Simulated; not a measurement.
Step 3 of a relaxation of a melt-quenched model of amorphous silicon nitride (Si₄₅N₆₀). It is a model cell: composition and starting density were chosen by hand, and all elements were melted together.

```yaml
crystal:
  lattice:
    - [10.53539, 0.09437, 0.10598]
    - [0.09437, 10.65209, 0.03392]
    - [0.10598, 0.03392, 10.60323]
  atoms:
    - { symbol: Si, position: [0.33516, 0.80345, 0.16142] }
    - { symbol: Si, position: [0.65656, 0.64487, 0.39079] }
    - { symbol: Si, position: [0.06822, 0.92173, 0.76747] }
    - { symbol: Si, position: [0.65949, 0.80632, 0.16222] }
    - { symbol: Si, position: [0.83250, 0.85258, 0.72758] }
    - { symbol: Si, position: [0.99628, 0.94109, 0.49240] }
    - { symbol: Si, position: [0.92591, 0.69326, 0.42227] }
    - { symbol: Si, position: [0.50313, 0.12423, 0.88687] }
    - { symbol: Si, position: [0.05186, 0.17164, 0.36862] }
    - { symbol: Si, position: [0.60801, 0.11660, 0.15337] }
    - { symbol: Si, position: [0.82001, 0.44937, 0.88356] }
    - { symbol: Si, position: [0.45486, 0.88834, 0.39914] }
    - { symbol: Si, position: [0.28616, 0.01508, 0.82949] }
    - { symbol: Si, position: [0.20979, 0.78166, 0.40487] }
    - { symbol: Si, position: [0.45340, 0.53067, 0.81558] }
    - { symbol: Si, position: [0.45982, 0.62769, 0.06473] }
    - { symbol: Si, position: [0.27885, 0.72167, 0.84929] }
    - { symbol: Si, position: [0.73992, 0.53280, 0.17020] }
    - { symbol: Si, position: [0.71042, 0.59968, 0.63043] }
    - { symbol: Si, position: [0.05903, 0.59040, 0.96464] }
    - { symbol: Si, position: [0.13095, 0.26201, 0.16853] }
    - { symbol: Si, position: [0.00519, 0.25117, 0.86034] }
    - { symbol: Si, position: [0.86439, 0.26365, 0.09305] }
    - { symbol: Si, position: [0.90491, 0.82768, 0.01441] }
    - { symbol: Si, position: [0.82258, 0.16971, 0.41327] }
    - { symbol: Si, position: [0.82464, 0.03997, 0.17478] }
    - { symbol: Si, position: [0.61550, 0.30635, 0.70009] }
    - { symbol: Si, position: [0.08127, 0.48916, 0.76946] }
    - { symbol: Si, position: [0.32919, 0.14221, 0.04728] }
    - { symbol: Si, position: [0.37934, 0.38194, 0.57275] }
    - { symbol: Si, position: [0.08828, 0.03989, 0.10041] }
    - { symbol: Si, position: [0.50587, 0.39044, 0.28537] }
    - { symbol: Si, position: [0.14388, 0.55452, 0.52681] }
    - { symbol: Si, position: [0.93375, 0.41706, 0.31726] }
    - { symbol: Si, position: [0.26185, 0.04195, 0.38138] }
    - { symbol: Si, position: [0.28536, 0.31899, 0.82245] }
    - { symbol: Si, position: [0.52945, 0.17461, 0.42776] }
    - { symbol: Si, position: [0.14513, 0.19171, 0.62944] }
    - { symbol: Si, position: [0.29709, 0.43814, 0.06499] }
    - { symbol: Si, position: [0.90422, 0.36536, 0.60979] }
    - { symbol: Si, position: [0.69449, 0.67325, 0.91613] }
    - { symbol: Si, position: [0.72402, 0.92381, 0.46699] }
    - { symbol: Si, position: [0.09016, 0.63175, 0.19084] }
    - { symbol: Si, position: [0.41136, 0.65532, 0.57581] }
    - { symbol: Si, position: [0.59899, 0.06074, 0.68902] }
    - { symbol: N, position: [0.98237, 0.24567, 0.69271] }
    - { symbol: N, position: [0.62451, 0.50274, 0.29573] }
    - { symbol: N, position: [0.03812, 0.47101, 0.61093] }
    - { symbol: N, position: [0.95051, 0.53508, 0.85629] }
    - { symbol: N, position: [0.79768, 0.62237, 0.49386] }
    - { symbol: N, position: [0.50262, 0.75323, 0.15666] }
    - { symbol: N, position: [0.14349, 0.07604, 0.75500] }
    - { symbol: N, position: [0.63155, 0.18372, 0.81134] }
    - { symbol: N, position: [0.89418, 0.16061, 0.26264] }
    - { symbol: N, position: [0.15924, 0.61492, 0.83285] }
    - { symbol: N, position: [0.84606, 0.40373, 0.18280] }
    - { symbol: N, position: [0.54296, 0.61136, 0.92196] }
    - { symbol: N, position: [0.39215, 0.66337, 0.73881] }
    - { symbol: N, position: [0.49164, 0.41488, 0.70155] }
    - { symbol: N, position: [0.95191, 0.09515, 0.48085] }
    - { symbol: N, position: [0.14344, 0.50953, 0.08824] }
    - { symbol: N, position: [0.58126, 0.19581, 0.58827] }
    - { symbol: N, position: [0.95166, 0.95019, 0.11316] }
    - { symbol: N, position: [0.42193, 0.48811, 0.15324] }
    - { symbol: N, position: [0.74903, 0.15431, 0.08125] }
    - { symbol: N, position: [0.60797, 0.82520, 0.41029] }
    - { symbol: N, position: [0.36010, 0.77063, 0.47374] }
    - { symbol: N, position: [0.69228, 0.07871, 0.41882] }
    - { symbol: N, position: [0.23069, 0.01481, 0.01807] }
    - { symbol: N, position: [0.18164, 0.16808, 0.47152] }
    - { symbol: N, position: [0.29975, 0.52853, 0.54383] }
    - { symbol: N, position: [0.21860, 0.86512, 0.80675] }
    - { symbol: N, position: [0.73932, 0.79641, 0.01033] }
    - { symbol: N, position: [0.00399, 0.70399, 0.06400] }
    - { symbol: N, position: [0.07057, 0.32829, 0.30195] }
    - { symbol: N, position: [0.42170, 0.04615, 0.44839] }
    - { symbol: N, position: [0.74705, 0.70176, 0.75717] }
    - { symbol: N, position: [0.67884, 0.96473, 0.19160] }
    - { symbol: N, position: [0.98305, 0.57704, 0.31160] }
    - { symbol: N, position: [0.15057, 0.92830, 0.43379] }
    - { symbol: N, position: [0.86226, 0.33417, 0.45434] }
    - { symbol: N, position: [0.09017, 0.69597, 0.48572] }
    - { symbol: N, position: [0.14976, 0.10386, 0.24291] }
    - { symbol: N, position: [0.48837, 0.10500, 0.04775] }
    - { symbol: N, position: [0.74456, 0.68643, 0.24046] }
    - { symbol: N, position: [0.35542, 0.43709, 0.90782] }
    - { symbol: N, position: [0.32390, 0.71854, 0.01060] }
    - { symbol: N, position: [0.86493, 0.30466, 0.92761] }
    - { symbol: N, position: [0.35415, 0.92574, 0.26879] }
    - { symbol: N, position: [0.97690, 0.88109, 0.64214] }
    - { symbol: N, position: [0.27542, 0.29114, 0.66218] }
    - { symbol: N, position: [0.87875, 0.85433, 0.41817] }
    - { symbol: N, position: [0.12884, 0.35468, 0.85763] }
    - { symbol: N, position: [0.55624, 0.22835, 0.26464] }
    - { symbol: N, position: [0.02940, 0.19729, 0.04859] }
    - { symbol: N, position: [0.75824, 0.42824, 0.70525] }
    - { symbol: N, position: [0.56908, 0.61168, 0.54454] }
    - { symbol: N, position: [0.20846, 0.72679, 0.24837] }
    - { symbol: N, position: [0.27904, 0.28271, 0.11223] }
    - { symbol: N, position: [0.44432, 0.33441, 0.43241] }
    - { symbol: N, position: [0.93084, 0.88118, 0.86175] }
    - { symbol: N, position: [0.46343, 0.00428, 0.78309] }
    - { symbol: N, position: [0.71771, 0.94711, 0.64215] }
    - { symbol: N, position: [0.74943, 0.53767, 0.00112] }
    - { symbol: N, position: [0.34077, 0.17886, 0.88429] }
```

All values below come from PBE, scalar-relativistic without spin-orbit coupling (plane waves to 420 eV, PAW). Sampling: the zone centre alone; Fermi-Dirac width 0.02 eV; no spin polarisation.

### Question
Give the forces on the atoms.

### Answer

```tsv
atom	Fx	Fy	Fz
Si1	-0.01	0.03	-0.17
Si2	0.08	0.04	0.00
Si3	-0.13	-0.06	-0.05
Si4	0.02	-0.06	0.09
Si5	0.00	0.03	-0.04
Si6	-0.05	0.01	-0.06
Si7	0.04	-0.11	0.04
Si8	-0.14	-0.05	0.10
Si9	0.06	-0.07	0.14
Si10	-0.02	0.12	0.07
Si11	0.11	-0.15	0.06
Si12	0.04	0.08	-0.06
Si13	0.03	-0.01	0.04
Si14	-0.11	-0.04	0.05
Si15	0.06	0.02	-0.08
Si16	0.03	0.15	0.02
Si17	-0.07	-0.12	0.00
Si18	-0.03	-0.01	0.10
Si19	-0.02	0.00	-0.10
Si20	0.11	-0.04	-0.17
Si21	-0.01	0.02	0.06
Si22	0.15	-0.01	0.20
Si23	-0.11	0.08	0.02
Si24	0.01	0.08	0.00
Si25	0.05	0.06	-0.04
Si26	-0.10	-0.13	-0.13
Si27	0.02	0.04	-0.03
Si28	0.09	0.04	0.03
Si29	0.11	0.11	-0.04
Si30	-0.02	0.14	-0.07
Si31	-0.09	0.13	0.12
Si32	0.08	0.07	-0.04
Si33	0.02	0.12	-0.01
Si34	-0.01	0.01	-0.06
Si35	-0.08	0.15	-0.06
Si36	-0.19	-0.03	0.01
Si37	0.01	0.03	0.09
Si38	-0.13	-0.07	0.00
Si39	-0.06	-0.08	-0.03
Si40	0.25	0.00	-0.09
Si41	0.02	-0.06	0.04
Si42	-0.03	0.04	-0.05
Si43	-0.14	-0.06	-0.02
Si44	0.00	-0.16	0.01
Si45	-0.05	-0.01	-0.09
N46	0.03	0.10	-0.10
N47	-0.03	-0.01	0.02
N48	-0.39	-0.12	0.31
N49	-0.07	-0.02	0.02
N50	0.00	0.03	-0.01
N51	-0.10	-0.10	-0.05
N52	-0.01	-0.05	-0.09
N53	0.04	-0.07	0.00
N54	0.14	0.06	0.07
N55	0.02	0.11	0.08
N56	0.02	-0.16	0.02
N57	0.01	0.00	0.02
N58	-0.10	-0.01	0.02
N59	-0.02	0.02	-0.02
N60	-0.09	0.08	-0.16
N61	0.10	0.01	0.00
N62	-0.06	-0.09	0.00
N63	-0.11	0.07	-0.03
N64	-0.03	-0.06	0.12
N65	-0.05	-0.13	0.00
N66	0.06	-0.02	-0.01
N67	-0.02	0.07	-0.03
N68	-0.04	-0.04	0.02
N69	0.10	0.00	-0.14
N70	0.00	-0.02	-0.03
N71	0.31	-0.02	0.02
N72	0.10	0.12	0.06
N73	0.04	0.01	-0.07
N74	0.05	0.05	0.08
N75	0.02	0.05	0.03
N76	0.02	-0.04	-0.01
N77	0.05	0.00	-0.01
N78	-0.01	0.02	-0.04
N79	-0.03	0.00	0.03
N80	0.00	-0.05	-0.04
N81	-0.06	0.09	0.15
N82	0.03	-0.01	-0.07
N83	0.02	-0.05	0.02
N84	0.11	-0.08	-0.03
N85	-0.01	0.01	0.01
N86	0.01	0.09	0.00
N87	-0.02	0.06	0.12
N88	0.02	0.04	0.07
N89	0.01	-0.10	0.05
N90	0.03	-0.04	0.08
N91	-0.01	0.04	0.05
N92	-0.03	0.09	-0.02
N93	0.09	-0.01	-0.04
N94	0.07	-0.12	-0.10
N95	-0.09	-0.06	-0.07
N96	0.02	-0.02	-0.05
N97	0.00	-0.05	0.00
N98	0.04	-0.06	0.04
N99	-0.05	0.01	0.09
N100	-0.01	-0.02	0.02
N101	-0.03	0.01	-0.06
N102	0.12	0.13	-0.05
N103	0.02	-0.04	0.11
N104	-0.07	0.07	-0.13
N105	0.10	-0.06	-0.06
```
(forces in eV/Å)
